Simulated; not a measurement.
(SrO)10/(BaO)2 rock salt (001) superlattice on BaO

A (001) superlattice of 10 layers of SrO and 2 of BaO (both in the rock salt type), in-plane lattice that of BaO; the cell holds Sr10O12Ba2. The period and the atoms' heights were relaxed with the symmetry held at P4/nmm, so in-plane polar shifts, which such a large stretch of SrO can favour, were not tried.

All values below come from PBE (plane waves to 420 eV, PAW). Spin–orbit coupling is left out; PBE gaps are too small against experiment. Its k-point mesh 6×6×1, Fermi–Dirac width 0.01 eV.

- period: 30.63 Å
- in-plane lattice vector: 3.941 Å
- strain of bulk SrO held on this lattice, in plane and along the normal: +7.28 %, then -3.54 %
- PBE gap of the superlattice over the mesh and listed points off it: 2.46 eV

```yaml
crystal:
  lattice:
    - [3.94120, 0.00000, 0.00000]
    - [0.00000, 3.94120, 0.00000]
    - [0.00000, 0.00000, 30.63131]
  atoms:
    - { symbol: Sr, position: [0.00000, 0.00000, 0.99817] }
    - { symbol: O, position: [0.50000, 0.50000, 0.99865] }
    - { symbol: Sr, position: [0.50000, 0.50000, 0.08007] }
    - { symbol: O, position: [0.00000, 0.00000, 0.07987] }
    - { symbol: Sr, position: [0.00000, 0.00000, 0.16183] }
    - { symbol: O, position: [0.50000, 0.50000, 0.16191] }
    - { symbol: Sr, position: [0.50000, 0.50000, 0.24364] }
    - { symbol: O, position: [0.00000, 0.00000, 0.24362] }
    - { symbol: Sr, position: [0.00000, 0.00000, 0.32544] }
    - { symbol: O, position: [0.50000, 0.50000, 0.32545] }
    - { symbol: Sr, position: [0.50000, 0.50000, 0.40724] }
    - { symbol: O, position: [0.00000, 0.00000, 0.40723] }
    - { symbol: Sr, position: [0.00000, 0.00000, 0.48903] }
    - { symbol: O, position: [0.50000, 0.50000, 0.48906] }
    - { symbol: Sr, position: [0.50000, 0.50000, 0.57084] }
    - { symbol: O, position: [0.00000, 0.00000, 0.57077] }
    - { symbol: Sr, position: [0.00000, 0.00000, 0.65261] }
    - { symbol: O, position: [0.50000, 0.50000, 0.65281] }
    - { symbol: Sr, position: [0.50000, 0.50000, 0.73451] }
    - { symbol: O, position: [0.00000, 0.00000, 0.73403] }
    - { symbol: Ba, position: [0.00000, 0.00000, 0.82045] }
    - { symbol: O, position: [0.50000, 0.50000, 0.81801] }
    - { symbol: Ba, position: [0.50000, 0.50000, 0.91223] }
    - { symbol: O, position: [0.00000, 0.00000, 0.91467] }
```
